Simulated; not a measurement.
## HgTe: response to strain

The reference is HgTe in the zinc blende structure (space group F-43m, No. 216; a = 6.573 Å). Axes: x, y, z lie along the cube axes.

Strains are applied to the cell and any free atomic positions relax.

All numbers come from an electronic-structure code, r2SCAN, PAW, cutoff 500 eV, no spin-orbit coupling.

Candidates:
(a) tensor shear ε_xy = +2.00 %
(b) tensor shear ε_xy = +1.43 %
(c) tensor shear ε_xy = +1.14 %
(d) tensor shear ε_xy = +0.57 %
(e) tensor shear ε_xy = +1.71 %

Notes on the quantities. energy relative to the base: free energy F.

### Question
Order them by energy relative to the base, highest first.

### Answer
(a) tensor shear ε_xy = +2.00 % (+3.6 meV/atom), (e) tensor shear ε_xy = +1.71 % (+2.6 meV/atom), (b) tensor shear ε_xy = +1.43 % (+1.9 meV/atom), (c) tensor shear ε_xy = +1.14 % (+1.2 meV/atom), (d) tensor shear ε_xy = +0.57 % (+0.3 meV/atom)

Stability against distortions was not tested. The final runs are not spin-polarised.
